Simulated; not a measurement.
Structure of amorphous germanium oxide (Ge40O80) (periodic cell):

```yaml
crystal:
  lattice:
    - [12.40852, 0.00000, 0.00000]
    - [0.00000, 12.40852, 0.00000]
    - [0.00000, 0.00000, 12.40852]
  atoms:
    - { symbol: Ge, position: [0.74398, 0.59053, 0.39764] }
    - { symbol: Ge, position: [0.97119, 0.02756, 0.27350] }
    - { symbol: Ge, position: [0.44912, 0.31084, 0.70240] }
    - { symbol: Ge, position: [0.99628, 0.16690, 0.68625] }
    - { symbol: Ge, position: [0.25240, 0.16433, 0.77556] }
    - { symbol: Ge, position: [0.74056, 0.87559, 0.96650] }
    - { symbol: Ge, position: [0.70708, 0.44089, 0.07418] }
    - { symbol: Ge, position: [0.56033, 0.97013, 0.40895] }
    - { symbol: Ge, position: [0.91633, 0.06649, 0.90260] }
    - { symbol: Ge, position: [0.84902, 0.28974, 0.82567] }
    - { symbol: Ge, position: [0.36947, 0.82266, 0.32616] }
    - { symbol: Ge, position: [0.33591, 0.06745, 0.35717] }
    - { symbol: Ge, position: [0.33135, 0.50410, 0.19977] }
    - { symbol: Ge, position: [0.93056, 0.65353, 0.24482] }
    - { symbol: Ge, position: [0.40526, 0.71334, 0.09132] }
    - { symbol: Ge, position: [0.05892, 0.54044, 0.94643] }
    - { symbol: Ge, position: [0.72012, 0.01097, 0.19368] }
    - { symbol: Ge, position: [0.16507, 0.64826, 0.34538] }
    - { symbol: Ge, position: [0.18818, 0.76110, 0.95726] }
    - { symbol: Ge, position: [0.93793, 0.41460, 0.14710] }
    - { symbol: Ge, position: [0.15532, 0.04260, 0.56460] }
    - { symbol: Ge, position: [0.58486, 0.18568, 0.03494] }
    - { symbol: Ge, position: [0.94897, 0.90850, 0.50502] }
    - { symbol: Ge, position: [0.39586, 0.26122, 0.19884] }
    - { symbol: Ge, position: [0.01890, 0.27554, 0.34833] }
    - { symbol: Ge, position: [0.88478, 0.41296, 0.51099] }
    - { symbol: Ge, position: [0.34304, 0.70552, 0.76380] }
    - { symbol: Ge, position: [0.76882, 0.49707, 0.70982] }
    - { symbol: Ge, position: [0.72619, 0.97094, 0.62001] }
    - { symbol: Ge, position: [0.34092, 0.52313, 0.65627] }
    - { symbol: Ge, position: [0.10718, 0.98896, 0.05631] }
    - { symbol: Ge, position: [0.78882, 0.72861, 0.59687] }
    - { symbol: Ge, position: [0.86107, 0.66011, 0.01223] }
    - { symbol: Ge, position: [0.12844, 0.44613, 0.51548] }
    - { symbol: Ge, position: [0.63124, 0.16270, 0.78140] }
    - { symbol: Ge, position: [0.55447, 0.44680, 0.28263] }
    - { symbol: Ge, position: [0.35602, 0.06485, 0.99157] }
    - { symbol: Ge, position: [0.60478, 0.41297, 0.85589] }
    - { symbol: Ge, position: [0.10250, 0.32254, 0.85120] }
    - { symbol: Ge, position: [0.49911, 0.85303, 0.91739] }
    - { symbol: O, position: [0.96325, 0.51450, 0.24720] }
    - { symbol: O, position: [0.85079, 0.06690, 0.20570] }
    - { symbol: O, position: [0.69272, 0.29426, 0.81066] }
    - { symbol: O, position: [0.11992, 0.46351, 0.84162] }
    - { symbol: O, position: [0.93254, 0.92543, 0.36477] }
    - { symbol: O, position: [0.72399, 0.83576, 0.66617] }
    - { symbol: O, position: [0.43929, 0.75464, 0.22264] }
    - { symbol: O, position: [0.04335, 0.71425, 0.31144] }
    - { symbol: O, position: [0.22033, 0.75737, 0.81759] }
    - { symbol: O, position: [0.87730, 0.24258, 0.69007] }
    - { symbol: O, position: [0.01589, 0.08376, 0.00348] }
    - { symbol: O, position: [0.66160, 0.50029, 0.95010] }
    - { symbol: O, position: [0.79435, 0.67295, 0.29117] }
    - { symbol: O, position: [0.82048, 0.54177, 0.07976] }
    - { symbol: O, position: [0.61587, 0.49982, 0.16765] }
    - { symbol: O, position: [0.61444, 0.99661, 0.53679] }
    - { symbol: O, position: [0.82273, 0.62744, 0.69086] }
    - { symbol: O, position: [0.44483, 0.95492, 0.00574] }
    - { symbol: O, position: [0.03239, 0.43855, 0.04123] }
    - { symbol: O, position: [0.00520, 0.43101, 0.58610] }
    - { symbol: O, position: [0.47624, 0.35363, 0.83909] }
    - { symbol: O, position: [0.71249, 0.90114, 0.10431] }
    - { symbol: O, position: [0.22671, 0.44581, 0.61844] }
    - { symbol: O, position: [0.77036, 0.41127, 0.59435] }
    - { symbol: O, position: [0.51279, 0.73871, 0.00231] }
    - { symbol: O, position: [0.47631, 0.08241, 0.38069] }
    - { symbol: O, position: [0.13083, 0.34261, 0.41373] }
    - { symbol: O, position: [0.71260, 0.05920, 0.73129] }
    - { symbol: O, position: [0.62959, 0.49717, 0.74101] }
    - { symbol: O, position: [0.62813, 0.90010, 0.88237] }
    - { symbol: O, position: [0.47537, 0.85393, 0.41862] }
    - { symbol: O, position: [0.15367, 0.63113, 0.00233] }
    - { symbol: O, position: [0.23699, 0.05183, 0.06587] }
    - { symbol: O, position: [0.31647, 0.36908, 0.15201] }
    - { symbol: O, position: [0.86812, 0.53715, 0.44263] }
    - { symbol: O, position: [0.61209, 0.32216, 0.02299] }
    - { symbol: O, position: [0.93323, 0.72385, 0.11903] }
    - { symbol: O, position: [0.85581, 0.00096, 0.56669] }
    - { symbol: O, position: [0.84762, 0.43516, 0.81423] }
    - { symbol: O, position: [0.21197, 0.24149, 0.89570] }
    - { symbol: O, position: [0.80954, 0.34909, 0.12255] }
    - { symbol: O, position: [0.29562, 0.79307, 0.04568] }
    - { symbol: O, position: [0.44507, 0.42880, 0.62009] }
    - { symbol: O, position: [0.03994, 0.13314, 0.34116] }
    - { symbol: O, position: [0.91099, 0.77487, 0.53757] }
    - { symbol: O, position: [0.35532, 0.56337, 0.79759] }
    - { symbol: O, position: [0.43433, 0.17577, 0.07493] }
    - { symbol: O, position: [0.64509, 0.48455, 0.38687] }
    - { symbol: O, position: [0.08874, 0.91789, 0.54008] }
    - { symbol: O, position: [0.85837, 0.93739, 0.92013] }
    - { symbol: O, position: [0.30748, 0.18156, 0.27537] }
    - { symbol: O, position: [0.57480, 0.12206, 0.90769] }
    - { symbol: O, position: [0.10964, 0.25340, 0.72103] }
    - { symbol: O, position: [0.26523, 0.74426, 0.38121] }
    - { symbol: O, position: [0.81189, 0.16515, 0.90291] }
    - { symbol: O, position: [0.69517, 0.67898, 0.49957] }
    - { symbol: O, position: [0.35083, 0.08758, 0.85311] }
    - { symbol: O, position: [0.89657, 0.30290, 0.42096] }
    - { symbol: O, position: [0.31137, 0.94746, 0.28374] }
    - { symbol: O, position: [0.98504, 0.05663, 0.77660] }
    - { symbol: O, position: [0.32439, 0.24847, 0.68640] }
    - { symbol: O, position: [0.42661, 0.50721, 0.30805] }
    - { symbol: O, position: [0.26364, 0.07459, 0.47880] }
    - { symbol: O, position: [0.51872, 0.30525, 0.26021] }
    - { symbol: O, position: [0.66901, 0.96126, 0.31689] }
    - { symbol: O, position: [0.54342, 0.20508, 0.67647] }
    - { symbol: O, position: [0.34272, 0.66650, 0.62221] }
    - { symbol: O, position: [0.75862, 0.73559, 0.95307] }
    - { symbol: O, position: [0.63902, 0.11889, 0.14585] }
    - { symbol: O, position: [0.20658, 0.04956, 0.69842] }
    - { symbol: O, position: [0.14464, 0.57762, 0.46545] }
    - { symbol: O, position: [0.06723, 0.96233, 0.18988] }
    - { symbol: O, position: [0.43866, 0.80874, 0.79488] }
    - { symbol: O, position: [0.10083, 0.87239, 0.97335] }
    - { symbol: O, position: [0.04287, 0.13309, 0.55678] }
    - { symbol: O, position: [0.95155, 0.62541, 0.90646] }
    - { symbol: O, position: [0.97632, 0.27972, 0.89782] }
    - { symbol: O, position: [0.00768, 0.30489, 0.21070] }
    - { symbol: O, position: [0.20843, 0.56093, 0.23981] }
    - { symbol: O, position: [0.38231, 0.57332, 0.08620] }
```

Methods: PBE, scalar-relativistic without spin-orbit coupling; r2SCAN, scalar-relativistic without spin-orbit coupling. Neutral PBE cell, which sets geometry, pressure and energy: sampling: a 2×2×2 Γ-centred mesh; Fermi-Dirac width 0.02 eV; no spin polarisation.

A CHGNet melt-quench gave the starting glass, which DFT then relaxed. O atoms were pushed apart under 1.9 Å during the dynamics, to hinder bonds among them. The hot cell started wider than the set density and was brought back towards it in steps. It is the lowest in DFT energy of 4 quenches. It is a model cell: composition and starting density were chosen by hand, and all elements were melted together. No dispersion term was used. Its density started from a set value of 3.90 and ended at 3.64 g/cm³. Cooling (nominally 170 K/ps over its main leg) ran many orders faster than in experiment, which tends to leave more defects and strain. A cell of this size samples the disorder only roughly. The volume was free in the relaxation, at fixed shape. Cycles of charging lowered its energy after that relaxation.

**Question.** Give the pressure, the energy against reference phases and the spacing of the highest filled and lowest empty levels.

**Answer.** 
```yaml
Pressure on a 2×2×2 Γ-centred mesh: 0.22 GPa
Largest force and stress component on that mesh (the relaxation ran on the zone centre alone): 0.02 eV/Å and 1.0 GPa
Energy relative to quartz-type GeO2 (lowest mix at this level among the phases computed, not always the ambient ones): 89 meV/atom
Level gap on a 2×2×2 Γ-centred mesh (PBE): 2.47 eV
Level gap at the zone centre (PBE): 2.46 eV
Level gap at the zone centre (r2SCAN): 3.07 eV
Distance between the nearest levels spread over more than a fifth of the atoms or a third of the atoms of their main element (six at least) (PBE, zone centre): 2.69 eV
```

**Question.** At PBE and the zone centre, how localised are the states just below and above the Fermi level (participation number: the atoms over which a state spreads)?

**Answer.** The highest filled state is spread over 6.2 atoms' worth, largest on O41, with weights by element (charge in smoothed Voronoi cells) O 0.96, Ge 0.04. The lowest empty state is spread over 70.3 atoms' worth, largest on Ge24, with weights by element (charge in smoothed Voronoi cells) O 0.62, Ge 0.38.

At PBE the levels at the filled edge of the gap are localised (band-tail or defect states).

Neighbours within Ge-Ge 2.81 Å, Ge-O 2.44 Å, O-O 1.58 Å count as bonded. Two cations that share two anions don't count as bonded, nor two that share one unless they lie closer than Ge-Ge 2.57 Å.

Added carriers, by PBE, scalar-relativistic without spin-orbit coupling on the zone centre alone. Charged cells keep the cell fixed and stand in a uniform background, with no image correction, at a width of 0.01 eV; where the count is odd the moment is locked at 1 μB, unless the neutral cell bore moments. Each starts from the undistorted neutral geometry alone. PBE's self-interaction favours spread-out carriers, so it can miss traps that a hybrid finds.

**Question.** What happens at PBE when the cell takes an extra electron and the atoms relax?

**Answer.** Relaxation lowers the charged cell by 0.06 eV. The largest moves are O109 0.13 Å, Ge38 0.12 Å, O54 0.10 Å, O76 0.10 Å. The level that holds the added charge spreads over 60.2 atoms' worth, most on Ge24 (weight 0.06): a carrier spread over the cell. No bond crosses its cut-off with a change of over 0.15 Å. Made neutral again at that geometry, the cell lies +0.07 eV from the neutral start.

**Question.** What happens at PBE when the cell takes a hole and the atoms relax?

**Answer.** Relaxation lowers the charged cell by 0.16 eV. The largest moves are O75 0.34 Å, O98 0.23 Å, O59 0.22 Å, O96 0.18 Å. The level that was emptied spreads over 5.0 atoms' worth, most on O41 (weight 0.33): a localised (trapped) carrier, which neighbours of that atom can share. No bond crosses its cut-off with a change of over 0.15 Å. Made neutral again at that geometry, the cell lies +0.63 eV from the neutral start.
